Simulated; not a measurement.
Several settings converged on HfGa₃ (I4/mmm, 4 atoms in the cell)

```yaml
crystal:
  lattice:
    - [-1.92277, 1.92277, 4.48780]
    - [1.92277, -1.92277, 4.48780]
    - [1.92277, 1.92277, -4.48780]
  atoms:
    - { symbol: Hf, position: [0.00000, 0.00000, 0.00000] }
    - { symbol: Ga, position: [0.50000, 0.50000, 0.00000] }
    - { symbol: Ga, position: [0.75000, 0.25000, 0.50000] }
    - { symbol: Ga, position: [0.25000, 0.75000, 0.50000] }
```

Base method: LDA (PW92), default PAW files made with PBE (plane waves).

Base settings: basis.ecutwfc = 420 eV; kpoints.mp_grid.grid = 10 10 10; hamiltonian.xc = lda; hamiltonian.pseudopotentials = {kind: paw} (the program's default PAW files); scf.occupations.method = gaussian; scf.occupations.width = 0.1 eV.

Core times come from one kind of shared machine, to one figure; runs under 30 s give none.

**Zone-centre phonons against the cutoff**

In this ladder: phonons.method = dfpt.

The mesh stays at the base's, so the ladder's end is converged at best in this setting alone.

Frequencies are those of the unrelaxed cell, without the LO-TO term of polar crystals.

Only quantities that move along the ladder and can be compared are tabulated.

```csv
basis.ecutwfc,highest zone-centre frequency (cm⁻¹),lowest optical frequency (cm⁻¹),core time / last (rough)
210 eV,209.8,67.3,0.3
295 eV,216.5,56.5,0.5
420 eV,215.5,50.4,0.6
505 eV,215.5,50.5,1
```

Coarsest basis.ecutwfc that holds the lowest optical frequency within 5 cm⁻¹ of the last step, with all finer ones: 420 eV; the step before is off by 6.1 cm⁻¹.

Coarsest basis.ecutwfc that holds the highest zone-centre frequency within 5 cm⁻¹ of the last step, with all finer ones: 295 eV; the step before is off by 5.6 cm⁻¹.

**Zone-centre phonons against the mesh**

In this ladder: phonons.method = dfpt.

Frequencies are those of the unrelaxed cell, without the LO-TO term of polar crystals.

Only quantities that move along the ladder and can be compared are tabulated.

```tsv
kpoints.mp_grid.grid	highest zone-centre frequency (cm⁻¹)	lowest optical frequency (cm⁻¹)	core time / last (rough)
3 3 3	215.1	-41.2	–
4 4 4	217.6	-14.9	0.2
5 5 5	215.3	37.9	0.2
9 9 9	215.7	52.0	1
```

Coarsest kpoints.mp_grid.grid that holds the highest zone-centre frequency within 1 cm⁻¹ of the last step, with all finer ones: 5 5 5, at about 0.2 of the last step's time; the step before is off by 1.9 cm⁻¹.

Coarsest kpoints.mp_grid.grid that holds the lowest optical frequency within 10 cm⁻¹: not settled: the last two steps still differ by 14 cm⁻¹, over half the tolerance, so the ladder does not show it.

**The force threshold of a relaxation**

On HfGa₃ (I4mm, 4 atoms in the cell): one atom moved by 0.15 angstrom.

In this ladder: relax = atoms.

The mesh stays at the base's, so the ladder's end is converged at best in this setting alone.

Only quantities that move along the ladder and can be compared are tabulated.

```tsv
relax.f_tol	free energy less the last step's (meV/atom)	largest force left (eV/Å)	relaxation steps	core time / last (rough)
0.2 eV/Å	0.39	0.0443	3	0.7
0.05 eV/Å	0.39	0.0443	3	0.6
0.02 eV/Å	0.00	0.0040	4	0.9
0.001 eV/Å	0.00	0.0005	5	1
```

Coarsest relax.f_tol that holds the free energy within 0.05 meV/atom of the last step, with all finer ones: 0.02 eV/Å; the step before is off by 0.39 meV/atom.

Coarsest relax.f_tol that holds the largest force left within 0.02 eV/Å of the last step, with all finer ones: 0.02 eV/Å; the step before is off by 0.044 eV/Å.

Two neighbours can agree and both be off: 0.2 eV/Å and 0.05 eV/Å differ by 0.00 meV/atom in the free energy, yet lie about 0.39 meV/atom from the last step.

On the base run: the starting cell comes from a database of computed structures (which also holds hypothetical and non-ambient phases and stackings), without a prior relaxation at this level. Its lattice was rescaled by up to half a per cent. In the base run, with a pressure of about -4 GPa the cell is away from its equilibrium volume at this level.

Keys are those of the program.
